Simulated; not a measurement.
# Effect of biaxial strain +3.17 %, plane normal [111], relaxed out of plane on VN

The parent structure is VN in the rock salt structure (space group Fm-3m, No. 225; a = 4.1029 Å; weakly magnetic (sensitive to the mesh)). Axes: x, y, z lie along the cube axes.

It is then changed as follows: tensile biaxial strain of 3.17 % in the plane normal to [111], as in epitaxy on a mismatched substrate; the out-of-plane cell vector and the atoms relax.

Computed with plane-wave PAW DFT at the r2SCAN level (unnamed code 500 eV), no SOC. k-mesh 19×19×19 (Γ-centred); smearing 0.05 eV (Fermi–Dirac).

The volume per atom rises by 0.36 Å³ to 8.99 Å³ and the space group changes from Fm-3m (No. 225) to R-3m (No. 166). The shortest interatomic distance goes up by 0.0292 Å, from 2.051 Å to 2.081 Å and the energy grows by 13 meV/atom. The pressure (mean of the normal stresses, compression positive) goes from zero to -5.2 GPa and the band gap stays zero. The magnetic state becomes ferromagnetic (base: weakly magnetic (sensitive to the mesh)) and the largest site moment grows by 0.68 μB (0.30 μB → 0.98 μB). The out-of-plane strain is -2.16 % (rough) and the mean in-plane stress (compression positive) comes out as -7.8 GPa (rough).

Other magnetic orders, which the real material may have, were not ruled out. Without a gap, meshes like the base's 19×19×19 leave anisotropic stresses uncertain by several tenths of a GPa, and small strain energies with them. Stability against distortions was not tested. Seeded moments were not kept for the base.
